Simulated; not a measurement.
Given:

```xyz
5
Lattice="3.6630 0.0000 0.0000 0.0000 3.6630 0.0000 0.0000 0.0000 3.6630" Properties=species:S:1:pos:R:3 pbc="T T T"
Sr     0.0000     0.0000     0.0000
Ti     1.8315     1.8315     1.8315
O      0.0000     1.8315     1.8315
O      1.8315     1.8315     0.0000
O      1.8315     0.0000     1.8315
```

A single point on SrTiO3 with a change (pressure 50 GPa), its geometry relaxed with PBEsol.

Method: PBEsol (PAW; 420 eV plane waves; noncollinear with spin-orbit coupling). k-mesh 9×9×9 (Γ-centred); smearing 0.05 eV (Fermi–Dirac).

Problem. Predict the gap character.

Solution. 
- Gap character: indirect, R → Γ

Single points use the geometry relaxed with PBEsol. Load acts through the strain it causes; cell and atoms are relaxed under it. No phonon test of stability was made. Competing high-pressure phases were not computed. The cell was made from SrTiO3 in the cubic perovskite structure (space group Pm-3m, No. 221) by this change: pressure 50 GPa. Many cubic perovskites are stable only at high temperature; tilts and polar distortions were not tested.
